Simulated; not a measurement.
Worked example: self-consistent single point of a (101) slab of W (cut from a parent of space group no. 229; 6 atoms in the cell) in the unnamed code.

Computed with PBE, harder PAW files (source: dft) (plane waves; the unnamed code).

```
CELL_PARAMETERS angstrom
      3.10533     0.00000     0.00000
      0.00000     4.39160     0.00000
      0.00000     0.00000    14.48350
ATOMIC_POSITIONS crystal
  W  0.00000 0.75000 0.34522
  W  0.50000 0.25000 0.34522
  W  0.00000 0.25000 0.50000
  W  0.50000 0.75000 0.50000
  W  0.00000 0.75000 0.65478
  W  0.50000 0.25000 0.65478
```

Reference input (self-consistent single point, DFT, PBE, plane waves, harder PAW files (source: dft)): basis.ecutwfc = 760 eV; kpoints.mp_grid.grid = 9 6 1; hamiltonian.xc = pbe; hamiltonian.pseudopotentials = {kind: paw, source: dft}; scf.occupations.method = fermi_dirac; scf.occupations.width = 0.05 eV. This run's input differs from it in these lines:

Unnamed-code input:
```diff
@@ -15,3 +15,3 @@
 kpoints:
-  mp_grid: { grid: [9, 6, 1] }
+  mp_grid: { grid: [10, 7, 1] }
 hamiltonian:
@@ -20,3 +20,3 @@
 scf:
-  occupations: { method: fermi_dirac, width: 0.05 }
+  occupations: { method: fermi_dirac, width: 0.3 }
 output:
```

Output, abridged:

```
SCF iter   1: F=—  HF=-107284.923669 eV  |F-HF|=—  |Δ(HF+E_count)|=         —  Δρ=4.88e-2  dr2=1.73e1  ethr=3.10e-3  ⟨swp⟩=6.1  Hψ=9932  notcnv=0  defer=1
all-band conjugate gradients solve this SCF's bands
preconditioner: auto → LDOS
SCF iter   2: F=—  HF=-107282.357969 eV  |F-HF|=—  |Δ(HF+E_count)|=    2.57e0  Δρ=2.32e-2  dr2=1.03e0  ethr=3.10e-3  ⟨swp⟩=3.3  Hψ=5804  notcnv=0  defer=13
   [... lines left out ...]
SCF iter   6: F=—  HF=-107282.174653 eV  |F-HF|=—  |Δ(HF+E_count)|=   2.90e-4  Δρ=1.31e-4  dr2=7.75e-5  ethr=5.39e-7  ⟨swp⟩=2.7  Hψ=4844  notcnv=0  defer=6
SCF iter   7: F=—  HF=-107282.175086 eV  |F-HF|=—  |Δ(HF+E_count)|=   4.33e-4  Δρ=4.21e-5  dr2=4.54e-6  ethr=4.61e-8  ⟨swp⟩=2.3  Hψ=3170  notcnv=0  defer=6
SCF iter   8: F=—  HF=-107282.175089 eV  |F-HF|=—  |Δ(HF+E_count)|=   2.64e-6  Δρ=1.51e-5  dr2=6.01e-7  ethr=2.70e-9  ⟨swp⟩=3.6  Hψ=5752  notcnv=0  defer=6
SCF iter   9: F=-107282.175089 eV  HF=-107282.175089 eV  |F-HF|=4.01e-8  |Δ(HF+E_count)|=   1.35e-7  Δρ=6.37e-6  dr2=6.75e-8  ethr=5.95e-11  ⟨swp⟩=12.5  Hψ=13575  notcnv=0
SCF 1 converged in 9 iterations: F = -107282.175089 eV  dr2 = 6.75e-8
Free energy (F): -107282.175089 eV
Internal energy: -107280.549775 eV  (E = F + TS)
E sigma→0 (E₀):  -107281.362432 eV
Entropy (-TS):   -1.625314 eV (-270.886 meV/atom)
Fermi energy:    10.871492 eV
--- Forces (eV/Å), atoms counted from 1 ---
  atom   1  W      0.00000000     0.00000000    -0.08899676
  atom   2  W      0.00000000     0.00000000    -0.08899676
  atom   3  W      0.00000000     0.00000000    -0.00000000
  atom   4  W      0.00000000    -0.00000000    -0.00000000
  atom   5  W      0.00000000     0.00000000     0.08899676
  atom   6  W      0.00000000     0.00000000     0.08899676
--- Stress (GPa, compression-positive) ---
       -0.161912       0.000000       0.000000
        0.000000       2.334016       0.000000
        0.000000       0.000000       0.643833
  P = ⅓ Tr σ = 0.9386 GPa (9.386 kbar)
  The stress holds the Pulay correction. Without it, at fixed plane waves, as pw.x and ABINIT print it: P = 0.9338 GPa
```

The run converged in 9 iterations. Against the reference run the free energy falls by 135 meV/atom and the largest force goes from 0.001 to 0.089 eV/Å.

The starting cell comes from a database of computed structures (which also holds hypothetical and non-ambient phases and stackings), without a prior relaxation at this level. The slab is cut from that crystal, and its faces are unrelaxed. Its lattice was rescaled in the plane by a random factor within 2.5 % of one. Spin-orbit coupling is off. Spin polarisation is off.

Cost on one core of a shared machine: roughly 80 s.
